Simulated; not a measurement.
The parent structure is Rh in the fcc (Cu type) structure (space group Fm-3m, No. 225).

```yaml
crystal:
  lattice:
    - [0.00000, 1.89000, 1.89000]
    - [1.89000, 0.00000, 1.89000]
    - [1.89000, 1.89000, 0.00000]
  atoms:
    - { symbol: Rh, position: [0.00000, 0.00000, 0.00000] }
```

All numbers come from PBEsol (plane waves to 420 eV, PAW, no spin-orbit coupling).

For the base:

| Item | Value |
|---|---|
| Lattice parameter a | 3.780 Å |
| Band gap | zero |

Perturbation: Fe takes the place of Rh on all its sites, then cell and atoms are relaxed.

Predict the new lattice parameter a.

The lattice parameter a drops by 0.375 Å, from 3.780 Å to 3.405 Å.

What happens to the band gap?

The band gap remains zero.

No phonon test of stability was made. Seeded moments were not kept for Rh → Fe. All final runs are without spin polarisation. This is not the structure that Fe has at room temperature and ambient pressure.

The program is an electronic-structure code.
